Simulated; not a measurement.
# Lattice constant a of zinc-blende II-VI compounds: PBEsol against PBE

unnamed code (plane waves, PAW); cells keep the symmetry of their structure type. The program is a plane-wave DFT code; potentials: the later of its two PAW sets. Static lattice, each level relaxed to under 0.1 GPa.

Here x stands for PBE a and y for PBEsol less PBE.

```
solid  PBE a (Å)  PBEsol less PBE (Å)
-----  ---------  -------------------
BeS        4.876               -0.038
BeSe       5.178               -0.049
ZnS        5.443               -0.087
BeTe       5.664               -0.059
HgS        5.991               -0.116
HgSe       6.260               -0.127
MgTe       6.509                    ?
```

Q: Using a straight line, estimate the missing y at x = 6.509 from the other rows, showing the fit.

A: With u = x - 5.6, the rows have u = -0.7240, -0.4220, -0.1570, 0.0640, 0.3910, 0.6600. Means: u -0.031333, y -0.0793. About the means, the sum of products is -0.086018 and the sum of squares of u is 1.3136; the slope is their ratio. Least squares gives y = -0.0814 - 0.06548·u. Residuals (row less fit): -0.0040, 0.0048, -0.0159, 0.0266, -0.0090, -0.0024; standard error 0.0165 (degrees of freedom: 4). The slope is -0.0655 with a standard error of 0.014. At the withheld row, u = 0.9090, so y = -0.0814 - 0.06548 × 0.9090 = -0.1409 Å. The calculation gives -0.070 Å, 0.0709 Å above the prediction (79.7 % of the range of y in the table). The row lies outside the fitted rows, so this is an extrapolation. From the scatter of the fitted rows alone, a prediction at this place has a standard error of 0.0223 Å, so the miss is 3.2 times that.

HgS is here metacinnabar; cinnabar is the stable form. MgTe stands in this structure, whereas wurtzite is the usual form. The rows are a random draw from the solids of this series computed here; series whose standard error about the line passes 12 to 30 % of the range of y, or with no trend, aren't shown in this form.
